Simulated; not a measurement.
Start of a relaxation of hcp Hf (1 1 0) on polar orthorhombic HfO2 (0 1 0) (film strained to the substrate, faces as cut), prepared with a machine-learned potential:

```yaml
crystal:
  lattice:
    - [5.10122, 0.00000, -0.06295]
    - [0.00000, 5.29387, -0.01856]
    - [-1.98717, -1.84404, 21.29856]
  atoms:
    - { symbol: O, position: [0.09127, 0.11750, 0.05430] }
    - { symbol: O, position: [0.62084, 0.37050, 0.06541] }
    - { symbol: O, position: [0.62042, 0.91341, 0.01999] }
    - { symbol: O, position: [0.09253, 0.58809, 0.02655] }
    - { symbol: Hf, position: [0.28370, 0.45926, 0.10333] }
    - { symbol: Hf, position: [0.77873, 0.03687, 0.10895] }
    - { symbol: Hf, position: [0.83151, 0.57356, 0.21625] }
    - { symbol: Hf, position: [0.33144, 0.00549, 0.21734] }
    - { symbol: O, position: [0.22484, 0.20727, 0.29641] }
    - { symbol: O, position: [0.72635, 0.43367, 0.29672] }
    - { symbol: O, position: [0.70377, 0.91668, 0.26601] }
    - { symbol: O, position: [0.20291, 0.69530, 0.26566] }
    - { symbol: O, position: [0.54812, 0.75583, 0.15276] }
    - { symbol: O, position: [0.04970, 0.78614, 0.15333] }
    - { symbol: O, position: [0.05884, 0.28809, 0.17059] }
    - { symbol: O, position: [0.55931, 0.25989, 0.17472] }
    - { symbol: Hf, position: [0.39658, 0.55566, 0.34296] }
    - { symbol: Hf, position: [0.89554, 0.12002, 0.34296] }
    - { symbol: Hf, position: [0.93634, 0.65896, 0.45605] }
    - { symbol: Hf, position: [0.43614, 0.09935, 0.45588] }
    - { symbol: O, position: [0.35518, 0.34024, 0.52890] }
    - { symbol: O, position: [0.85751, 0.47545, 0.53038] }
    - { symbol: O, position: [0.74608, 0.95388, 0.51243] }
    - { symbol: O, position: [0.24622, 0.84595, 0.51174] }
    - { symbol: O, position: [0.66316, 0.83320, 0.39149] }
    - { symbol: O, position: [0.16325, 0.87826, 0.39073] }
    - { symbol: O, position: [0.16732, 0.39292, 0.40643] }
    - { symbol: O, position: [0.66825, 0.33023, 0.40703] }
    - { symbol: Hf, position: [0.06539, 0.17018, 0.57546] }
    - { symbol: Hf, position: [0.56107, 0.67235, 0.57551] }
    - { symbol: Hf, position: [0.09447, 0.69751, 0.66183] }
    - { symbol: Hf, position: [0.60990, 0.18951, 0.66337] }
    - { symbol: Hf, position: [0.15226, 0.22394, 0.73742] }
    - { symbol: Hf, position: [0.63582, 0.70851, 0.73765] }
    - { symbol: Hf, position: [0.17881, 0.75739, 0.81659] }
    - { symbol: Hf, position: [0.70046, 0.23390, 0.81747] }
    - { symbol: Hf, position: [0.24184, 0.29544, 0.89222] }
    - { symbol: Hf, position: [0.71712, 0.76247, 0.89290] }
    - { symbol: Hf, position: [0.25473, 0.84733, 0.97480] }
    - { symbol: Hf, position: [0.79843, 0.28064, 0.98208] }
```

The numbers are results of PBE (plane waves to 420 eV, PAW), not measurements. Spin–orbit coupling is left out; the runs are not spin-polarised. Its k-point mesh 5×5×1, Fermi–Dirac width 0.05 eV.

Held fixed: cell quantities a, b, gamma; free forces relaxed under 0.04 eV/Å.

Question: What does it relax into, and how much energy is released?

Answer: The energy falls by 1.525 eV, and the end has space group P1.

```yaml
crystal:
  lattice:
    - [5.10089, -0.00012, -0.08550]
    - [-0.00028, 5.29377, -0.03787]
    - [-2.08418, -1.92247, 21.05237]
  atoms:
    - { symbol: O, position: [0.09851, 0.11110, 0.05366] }
    - { symbol: O, position: [0.61466, 0.35570, 0.06391] }
    - { symbol: O, position: [0.63762, 0.92072, 0.00013] }
    - { symbol: O, position: [0.07772, 0.59371, 0.02945] }
    - { symbol: Hf, position: [0.27598, 0.45210, 0.10538] }
    - { symbol: Hf, position: [0.77525, 0.02517, 0.10190] }
    - { symbol: Hf, position: [0.82369, 0.56663, 0.21519] }
    - { symbol: Hf, position: [0.32510, 0.99894, 0.21626] }
    - { symbol: O, position: [0.22995, 0.19303, 0.29928] }
    - { symbol: O, position: [0.73333, 0.43204, 0.29955] }
    - { symbol: O, position: [0.70760, 0.91293, 0.26496] }
    - { symbol: O, position: [0.21059, 0.67848, 0.26445] }
    - { symbol: O, position: [0.54176, 0.75190, 0.14860] }
    - { symbol: O, position: [0.04266, 0.77707, 0.15364] }
    - { symbol: O, position: [0.04954, 0.27509, 0.16958] }
    - { symbol: O, position: [0.55475, 0.25226, 0.17399] }
    - { symbol: Hf, position: [0.39316, 0.54810, 0.34428] }
    - { symbol: Hf, position: [0.89149, 0.11306, 0.34432] }
    - { symbol: Hf, position: [0.94255, 0.65579, 0.45619] }
    - { symbol: Hf, position: [0.44198, 0.09211, 0.45651] }
    - { symbol: O, position: [0.43386, 0.29616, 0.54846] }
    - { symbol: O, position: [0.93280, 0.52293, 0.54772] }
    - { symbol: O, position: [0.77867, 0.96049, 0.51065] }
    - { symbol: O, position: [0.27963, 0.82758, 0.51035] }
    - { symbol: O, position: [0.65340, 0.83657, 0.39224] }
    - { symbol: O, position: [0.15360, 0.86152, 0.39194] }
    - { symbol: O, position: [0.19054, 0.37819, 0.41372] }
    - { symbol: O, position: [0.69044, 0.33607, 0.41399] }
    - { symbol: Hf, position: [0.06186, 0.17084, 0.57380] }
    - { symbol: Hf, position: [0.56300, 0.67081, 0.57375] }
    - { symbol: Hf, position: [0.09495, 0.74997, 0.66264] }
    - { symbol: Hf, position: [0.58961, 0.16072, 0.66220] }
    - { symbol: Hf, position: [0.11787, 0.29627, 0.73400] }
    - { symbol: Hf, position: [0.62478, 0.66832, 0.73794] }
    - { symbol: Hf, position: [0.15876, 0.83159, 0.81654] }
    - { symbol: Hf, position: [0.65077, 0.19805, 0.81322] }
    - { symbol: Hf, position: [0.19959, 0.35702, 0.88313] }
    - { symbol: Hf, position: [0.69325, 0.74809, 0.89110] }
    - { symbol: Hf, position: [0.23394, 0.85179, 0.97590] }
    - { symbol: Hf, position: [0.79699, 0.30196, 0.97810] }
```
